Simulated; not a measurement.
Subject: the formation energy of the neutral V_O in CdO (rock salt, Fm-3m). Reaction: 32 CdO (rock salt) → cell A + 1/2 O2 (gas).

Cell A: a supercell of 64 sites of CdO (rock salt, Fm-3m) with one empty O site amid 6 Cd; spin state with PBE: run without spin, k-point mesh 3×3×3.
```yaml
crystal:
  lattice:
    - [9.53524, 0.00000, 0.00000]
    - [0.00000, 9.53524, 0.00000]
    - [0.00000, 0.00000, 9.53524]
  atoms:
    - { symbol: Cd, position: [0.99967, 0.99967, 0.00033] }
    - { symbol: Cd, position: [0.99977, 0.25000, 0.25000] }
    - { symbol: Cd, position: [0.25000, 0.99977, 0.25000] }
    - { symbol: Cd, position: [0.25000, 0.25000, 0.00176] }
    - { symbol: O, position: [0.25000, 0.00270, 0.99730] }
    - { symbol: O, position: [0.25000, 0.25000, 0.25000] }
    - { symbol: O, position: [0.00058, 0.00058, 0.25000] }
    - { symbol: O, position: [0.00270, 0.25000, 0.99730] }
    - { symbol: Cd, position: [0.99967, 0.99967, 0.49967] }
    - { symbol: Cd, position: [0.99824, 0.25000, 0.75000] }
    - { symbol: Cd, position: [0.25000, 0.99824, 0.75000] }
    - { symbol: Cd, position: [0.25000, 0.25000, 0.49824] }
    - { symbol: O, position: [0.25000, 0.00270, 0.50270] }
    - { symbol: O, position: [0.00270, 0.00270, 0.75000] }
    - { symbol: O, position: [0.00270, 0.25000, 0.50270] }
    - { symbol: Cd, position: [0.99967, 0.50033, 0.00033] }
    - { symbol: Cd, position: [0.99985, 0.75000, 0.25000] }
    - { symbol: Cd, position: [0.25000, 0.50023, 0.25000] }
    - { symbol: Cd, position: [0.25000, 0.75000, 0.00023] }
    - { symbol: O, position: [0.25000, 0.49730, 0.99730] }
    - { symbol: O, position: [0.25000, 0.75000, 0.25000] }
    - { symbol: O, position: [0.00058, 0.49942, 0.25000] }
    - { symbol: O, position: [0.00058, 0.75000, 0.99942] }
    - { symbol: Cd, position: [0.99967, 0.50033, 0.49967] }
    - { symbol: Cd, position: [0.99977, 0.75000, 0.75000] }
    - { symbol: Cd, position: [0.25000, 0.50176, 0.75000] }
    - { symbol: Cd, position: [0.25000, 0.75000, 0.49977] }
    - { symbol: O, position: [0.25000, 0.49730, 0.50270] }
    - { symbol: O, position: [0.25000, 0.75000, 0.75000] }
    - { symbol: O, position: [0.00270, 0.49730, 0.75000] }
    - { symbol: O, position: [0.00058, 0.75000, 0.50058] }
    - { symbol: Cd, position: [0.50033, 0.99967, 0.00033] }
    - { symbol: Cd, position: [0.50023, 0.25000, 0.25000] }
    - { symbol: Cd, position: [0.75000, 0.99985, 0.25000] }
    - { symbol: Cd, position: [0.75000, 0.25000, 0.00023] }
    - { symbol: O, position: [0.75000, 0.00058, 0.99942] }
    - { symbol: O, position: [0.75000, 0.25000, 0.25000] }
    - { symbol: O, position: [0.49942, 0.00058, 0.25000] }
    - { symbol: O, position: [0.49730, 0.25000, 0.99730] }
    - { symbol: Cd, position: [0.50033, 0.99967, 0.49967] }
    - { symbol: Cd, position: [0.50176, 0.25000, 0.75000] }
    - { symbol: Cd, position: [0.75000, 0.99977, 0.75000] }
    - { symbol: Cd, position: [0.75000, 0.25000, 0.49977] }
    - { symbol: O, position: [0.75000, 0.00058, 0.50058] }
    - { symbol: O, position: [0.75000, 0.25000, 0.75000] }
    - { symbol: O, position: [0.49730, 0.00270, 0.75000] }
    - { symbol: O, position: [0.49730, 0.25000, 0.50270] }
    - { symbol: Cd, position: [0.50033, 0.50033, 0.00033] }
    - { symbol: Cd, position: [0.50015, 0.75000, 0.25000] }
    - { symbol: Cd, position: [0.75000, 0.50015, 0.25000] }
    - { symbol: Cd, position: [0.75000, 0.75000, 0.00015] }
    - { symbol: O, position: [0.75000, 0.49942, 0.99942] }
    - { symbol: O, position: [0.75000, 0.75000, 0.25000] }
    - { symbol: O, position: [0.49942, 0.49942, 0.25000] }
    - { symbol: O, position: [0.49942, 0.75000, 0.99942] }
    - { symbol: Cd, position: [0.50033, 0.50033, 0.49967] }
    - { symbol: Cd, position: [0.50023, 0.75000, 0.75000] }
    - { symbol: Cd, position: [0.75000, 0.50023, 0.75000] }
    - { symbol: Cd, position: [0.75000, 0.75000, 0.49985] }
    - { symbol: O, position: [0.75000, 0.49942, 0.50058] }
    - { symbol: O, position: [0.75000, 0.75000, 0.75000] }
    - { symbol: O, position: [0.49730, 0.49730, 0.75000] }
    - { symbol: O, position: [0.49942, 0.75000, 0.50058] }
```

Reference: CdO (rock salt, Fm-3m), 64 atoms in the cell, the relaxed perfect crystal repeated, atoms not moved again, k-point mesh 3×3×3 on the run's own vectors.

Reference: an isolated O2 molecule (triplet) in a box of 11 × 11 × 13 Å.

All numbers come from an electronic-structure code, plane waves with PAW, the program's default PAW set, cutoff 420 eV. The structures are at rest with PBE, within the held lattices; other levels are single points on them. HSE06 runs on coarser k-point meshes, mended by the PBE difference between the two meshes. Neutral cells; Fermi-Dirac smearing of at most 0.05 eV in the solids, energies taken to zero width. The lattices are those relaxed with PBE, so at other levels the solids can be strained, which adds to the spread. Larger cells are relaxed from a start prepared with the learned potential CHGNet, on a coarser mesh till forces fall under 0.03 eV/Å, which some starts already meet. A dispersion term (D3(BJ), or D4 for r2SCAN) was computed beside these levels and is taken off wherever the name lacks it. Static lattices, no vibrational contributions. Cells are local rest points, mostly with their start's symmetry. Values are for these cell sizes. Mesh and cell size may move defect energies by 0.1 eV or more. The value holds for the reservoirs listed; other chemical potentials shift it. Cell A has symmetry Pm-3m within 0.02 Å and got no random move, so less symmetric positions, which may lie lower, weren't tried.

**Question.** Predict the value from PBE.

**Answer.** 2.17 eV, for 32 CdO (rock salt) → cell A + 1/2 O2 (gas).

**Question.** List the value at the remaining levels and say how far they part.

**Answer.** 
```json
[
 {"Functional": "HSE06", "value (eV)": "2.48", "less PBE": "0.31"}
]
```

The levels shown span 0.31 eV, from PBE (2.17) to HSE06 (2.48).
